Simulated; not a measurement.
Structure of amorphous carbon (C$_{100}$) (periodic cell):

```xyz
100
Lattice="9.6660 0.0012 0.0769 0.0012 9.3352 0.1575 0.0769 0.1575 9.4264" Properties=species:S:1:pos:R:3 pbc="T T T"
C      9.2315     6.3253     4.0896
C      6.4223     6.0340     8.1331
C      5.1784     5.0349     3.2385
C      1.1062     8.9712     8.4456
C      1.8732     7.5555     0.5160
C      5.8662     8.6944     2.8209
C      1.3783     5.1257     2.0739
C      8.5414     3.6742     6.2033
C      5.6087     6.2997     3.7117
C      0.5120     1.8747     8.9786
C      9.6687     2.6992     6.3910
C      7.8548     8.2876     8.3329
C      4.6106     8.9923     6.8429
C      4.6851     4.2666     8.6029
C      9.2008     1.5827     0.6367
C      3.6940     6.0000     5.9984
C      4.7465     9.3186     0.5523
C      9.3021     6.1193     6.9433
C      9.1066     4.5584     0.8353
C      8.0285     7.5031     0.9376
C      9.1864     1.8352     2.0534
C      9.6407     5.1823     1.9608
C      3.7462     3.7440     9.4670
C      0.3964     1.4442     4.1251
C      8.3829     4.9316     6.9840
C      1.7376     1.0126     4.5382
C      3.4342     9.1174     6.0053
C      2.8530     1.8227     2.5563
C      7.4145     3.5932     5.4803
C      5.4516     5.4738     0.9442
C      9.6474     6.3349     8.4189
C      8.3624     7.1016     4.9118
C      3.0198     6.7572     5.0347
C      3.2202     8.1476     4.9166
C      5.8063     6.7700     5.0436
C      9.4297     1.2994     6.8140
C      2.0558     6.2726     2.6668
C      2.5692     0.9533     5.7345
C      5.2087     0.9555     6.8352
C      2.3094     8.9137     9.2666
C      7.1598     3.2808     9.3933
C      6.2215     0.3131     3.6089
C      6.9190     5.4007     1.2900
C      2.8822     2.6997     8.9289
C      3.5084     8.1719     2.3435
C      6.4950     7.5017     7.9453
C      5.3494     5.4726     8.9527
C      7.2148     4.9798     7.6868
C      0.8124     5.8412     4.7019
C      2.0722     6.1734     4.0623
C      5.4698     3.8724     3.9022
C      3.1809     8.7564     3.6614
C      8.7875     7.2911     9.1094
C      7.8090     0.7794     0.8508
C      1.6557     4.5749     6.7555
C      8.6824     0.4209     6.0229
C      7.6708     4.3195     0.7944
C      2.6478     0.7184     3.4367
C      5.0570     2.5869     3.3978
C      8.7631     0.7878     4.6140
C      0.2769     4.9978     8.9350
C      4.0579     2.5779     2.3870
C      0.7814     5.6000     6.0640
C      5.1162     3.1490     6.1322
C      4.7179     8.6987     1.8444
C      0.6955     7.5898     8.9268
C      5.3251     7.8004     7.1667
C      3.6147     1.5856     8.5486
C      5.7005     1.2133     9.3134
C      1.7381     2.6807     2.3895
C      1.2232     4.2698     8.3235
C      0.4793     2.1773     2.8980
C      8.3569     8.5271     6.8906
C      0.4426     0.8471     7.9010
C      3.1320     4.7078     6.3707
C      5.3444     1.7064     5.6661
C      8.6565     7.3048     6.2764
C      5.3971     3.2096     7.6637
C      1.3222     3.1384     6.3291
C      8.1216     0.9849     2.3381
C      2.4843     7.2858     1.7583
C      2.1276     3.9632     1.9608
C      3.6226     3.8770     1.5829
C      8.8370     6.0052     2.8011
C      3.5162     0.2952     9.1125
C      6.7417     3.6499     8.1496
C      7.6024     6.5896     2.0656
C      7.0464     7.3099     4.4864
C      3.6281     3.4303     6.1079
C      6.5850     7.2924     3.0420
C      1.5258     2.9380     8.8708
C      6.1300     3.8212     5.2136
C      5.0334     6.6597     6.2158
C      7.7338     0.5949     3.6239
C      5.4556     1.4483     4.2419
C      7.7289     8.7483     0.4103
C      6.7471     1.7101     0.3534
C      5.0213     1.7992     8.1056
C      4.6332     4.9378     1.8943
C      2.5623     2.4063     6.1492
```

Computed with PBE-D3(BJ), scalar-relativistic without spin-orbit coupling (plane waves to 420 eV, PAW).

Preparation: random packing, a CHGNet melt and quench, and a DFT relaxation. The hot cell started wider than the set density and was brought back towards it in steps. It is the lowest in DFT energy of 2 quenches. It is a model cell: composition and starting density were chosen by hand, and all elements were melted together. The geometry includes D3(BJ) dispersion. A short ab initio anneal came between quench and relaxation. Its density started from a set value of 2.30 and ended at 2.35 g/cm³. The simulated quench (nominally 820 K/ps over its main leg) is rapid and tends to freeze in more defects than a deposited or slowly cooled glass has. A cell of this size samples the disorder only roughly. Volume and shape were free in the relaxation. On a 2×2×2 Γ-centred mesh force components of up to 0.21 eV/Å stay, since the relaxation ran on one k-point at (1/4, 1/4, 1/4).

Cut-offs for bonds: C-C 1.76 Å.

Q: Give the coordination numbers, mean bond lengths and angles.

A: 
| Item | Value |
|---|---|
| Mean coordination of C | 3.12 (1 with 2, 86 with 3, 13 with 4) |
| Mean C-C bond | 1.465 Å (spread 0.066 Å, 156 counted) |
| Bond angle at C | mean 116.9°, spread 12.7° |

Q: Which atoms depart from the most common coordination of their element?

A: C12 has 4 (C73 1.55 Å, C53 1.57 Å, C46 1.62 Å, C96 1.63 Å); C18 has 4 (C63 1.49 Å, C25 1.50 Å, C77 1.51 Å, C31 1.53 Å); C29 has 2 (C92 1.33 Å, C8 1.34 Å); C31 has 4 (C53 1.46 Å, C61 1.49 Å, C18 1.53 Å, C66 1.56 Å); C53 has 4 (C31 1.46 Å, C20 1.48 Å, C12 1.57 Å, C66 1.61 Å); C54 has 4 (C96 1.49 Å, C97 1.50 Å, C80 1.53 Å, C15 1.62 Å); C55 has 4 (C63 1.51 Å, C75 1.53 Å, C79 1.54 Å, C71 1.65 Å); C64 has 4 (C89 1.51 Å, C92 1.52 Å, C76 1.53 Å, C78 1.56 Å); C66 has 4 (C4 1.52 Å, C31 1.56 Å, C53 1.61 Å, C5 1.62 Å); C78 has 4 (C86 1.50 Å, C98 1.53 Å, C64 1.56 Å, C14 1.58 Å); C83 has 4 (C99 1.50 Å, C82 1.54 Å, C23 1.57 Å, C62 1.59 Å); C87 has 4 (C20 1.51 Å, C84 1.55 Å, C43 1.58 Å, C90 1.58 Å); C90 has 4 (C88 1.52 Å, C9 1.55 Å, C87 1.58 Å, C6 1.59 Å); C98 has 4 (C68 1.49 Å, C69 1.50 Å, C78 1.53 Å, C39 1.54 Å).
